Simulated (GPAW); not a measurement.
Input and output of a self-consistent single point for V₂GeC (P6_3/mmc, 8 atoms in the cell) (GPAW).

Computed with PBEsol, GPAW PAW datasets PBEsol (made by gpaw-setup) (plane waves; GPAW).

```yaml
crystal:
  lattice:
    - [3.00529, 0.00000, 0.00000]
    - [-1.50265, 2.60266, 0.00000]
    - [0.00000, 0.00000, 12.02357]
  atoms:
    - { symbol: V, position: [0.66667, 0.33333, 0.58915] }
    - { symbol: V, position: [0.33333, 0.66667, 0.41085] }
    - { symbol: V, position: [0.33333, 0.66667, 0.08915] }
    - { symbol: V, position: [0.66667, 0.33333, 0.91085] }
    - { symbol: Ge, position: [0.66667, 0.33333, 0.25000] }
    - { symbol: Ge, position: [0.33333, 0.66667, 0.75000] }
    - { symbol: C, position: [0.00000, 0.00000, 0.50000] }
    - { symbol: C, position: [0.00000, 0.00000, 0.00000] }
```

Reference input (self-consistent single point, DFT LDA (Perdew-Wang 92), plane waves, GPAW PAW datasets LDA (gpaw-data 1.0.1)): mode = pw; ecut = 900 eV; xc = LDA; kpts = 9 9 2; mesh shift (steps) = 0 0 0; occupations.name = fermi-dirac; occupations.width = 0.05 eV; nbands = -12; convergence.density = 1e-05 e/electron; symmetry.symmorphic = false; symmetry.tolerance = 0.0005; maxiter = 120. This run's input differs from it in these lines:

```diff
@@ -19,3 +19,3 @@
 calc = GPAW(mode={'name': 'pw', 'ecut': 900},
-            xc='LDA',
+            xc='PBEsol',
             kpts={'size': (9, 9, 2), 'gamma': True},
```

Its files differ too (potentials: GPAW PAW datasets PBEsol (made by gpaw-setup)).

The program printed (abridged):

```
     iter     time        total  log10-change:
                         energy   eigst   dens
iter:   1 --:--:--   -75.580608
iter:   2 --:--:--   -73.857345   -0.22  -1.18
iter:   3 --:--:--   -69.942679   +0.14  -1.23
iter:   4 --:--:--   -70.068410   -0.91  -1.61
iter:   5 --:--:--   -70.209322   -1.55  -1.61
iter:   6 --:--:--   -71.252824   -0.36  -1.61
iter:   7 --:--:--   -70.329079   -1.55  -1.66
iter:   8 --:--:--   -70.169949   -1.62  -1.96
iter:   9 --:--:--   -70.155848   -1.92  -2.20
iter:  10 --:--:--   -70.186443c  -3.07  -2.44
iter:  11 --:--:--   -70.152772c  -2.06  -2.40
iter:  12 --:--:--   -70.163011c  -2.16  -2.73
iter:  13 --:--:--   -70.151443c  -2.77  -2.65
iter:  14 --:--:--   -70.151491c  -3.94  -3.47
   [... 7 lines left out ...]
iter:  22 --:--:--   -70.151482c  -6.35  -4.13
iter:  23 --:--:--   -70.151483c  -6.16  -4.22
iter:  24 --:--:--   -70.151480c  -6.74  -4.23
iter:  25 --:--:--   -70.151480c  -7.02  -4.34
iter:  26 --:--:--   -70.151481c  -7.71c -4.49
iter:  27 --:--:--   -70.151485c  -6.88  -4.57
iter:  28 --:--:--   -70.151483c  -7.67c -4.76
iter:  29 --:--:--   -70.151482c  -7.60c -4.95
iter:  30 --:--:--   -70.151481c  -8.50c -5.10c
Converged after 30 iterations.

Dipole moment: (-0.000000, 0.000000, -0.000004) |e|*Ang

Energy contributions relative to reference atoms: (reference = -219328.397971)

Kinetic:        +32.274462
Potential:      -32.872070
External:        +0.000000
XC:             -70.106124
Entropy (-ST):   -0.045605
Local:           +0.575052
SIC:             +0.000000
--------------------------
Free energy:    -70.174284
Extrapolated:   -70.151481

Showing only first 2 kpts
 Kpt  Band  Eigenvalues  Occupancy
  0    32      9.97198    2.00000
  0    33     10.30300    1.99678
  0    34     10.66730    0.59590
  0    35     10.66732    0.59579

  1    32     10.15205    1.99984
  1    33     10.15205    1.99984
  1    34     10.78757    0.07377
  1    35     10.78757    0.07377

Fermi level: 10.62445

No gap
   [... lines left out ...]
  2 V     0.00000    0.00000   -0.18498
  3 V     0.00000    0.00000    0.18498
  4 Ge    0.00000    0.00000    0.00000
  5 Ge    0.00000   -0.00000    0.00000
  6 C    -0.00000    0.00000    0.00000
  7 C    -0.00000    0.00000    0.00000

Stress tensor:
     0.024318     0.000000     0.000000
     0.000000     0.024318     0.000000
     0.000000     0.000000     0.010640
Stress (GPa, Voigt): [3.8962 3.8962 1.7047 0.     0.     0.    ]
```

The run converged in 30 iterations. GPAW prints stress with tension positive. Against the reference run the largest force goes from 0.420 to 0.185 eV/Å.

At such cutoffs GPAW's stress carries a finite-basis (Pulay) error, which enters relaxed cells too; its log prints stress with tension positive.

The starting cell comes from a database of computed structures (which also holds hypothetical and non-ambient phases and stackings), without a prior relaxation at this level. Spin polarisation is off.

Cost on one core of a shared machine: roughly 3 min.
